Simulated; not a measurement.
Substrate model: Si(100) 2x1 dimer surface, one row of 4 dimers, 5 layers, bottom layer H-capped and fixed, every top atom capped by H; cell 7.7 x 15.3 Å; two neighbouring H replaced by OH; about 5 Å thick over the host's atoms, 24 atoms held; the lower dihydride is canted and the layers over it are shifted sideways by a few tenths of an Å, alike in all states. Level of theory: PBE-D3(BJ) (plane waves to 420 eV, PAW). Sampling: 2x1x1 k points. The slab states were run without spin polarisation. Results hold for this slab, coverage and mesh. All energies are electronic energies at 0 K, without vibrations. Each state was relaxed from one prepared geometry.

One H2O a cell is brought to the surface left by an earlier step (the surface fragment of SiH4 exchanges a second ligand with a neighbouring O-H group), after H2 has left. Relaxed result near the molecule:

```
atom     x (Å)  y (Å)   z (Å)
------  ------  -----  ------
Si(1)    9.351  4.472   7.586
Si(5)    8.743  6.402   6.389
Si(7)    4.688  6.398   6.398
H(30)    8.815  4.453   8.995
H(31)   12.281  4.442   9.005
Si(32)   9.252  8.319   7.685
Si(34)   4.208  8.327   7.686
O(62)    5.346  8.412   8.932
O(64)    8.195  8.312   9.017
Si(a0)   6.721  7.621   9.407
H(a3)    6.708  7.585  10.889
H(a4)    6.705  6.271   8.769
O(c0)   10.550  6.658  10.223
H(c1)   10.165  5.771  10.128
H(c2)    9.777  7.238  10.337
```

Question: What is the adsorption energy against the free H2O and the slab before, and how much of it is dispersion?

Answer: -0.27 eV (negative: bound); the D3 term gives -0.17 eV of it. Its closest contacts to the rest of the cell: H(c1)...H(30) 2.20 Å, H(c2)...O(64) 2.32 Å, H(c1)...H(31) 2.74 Å.
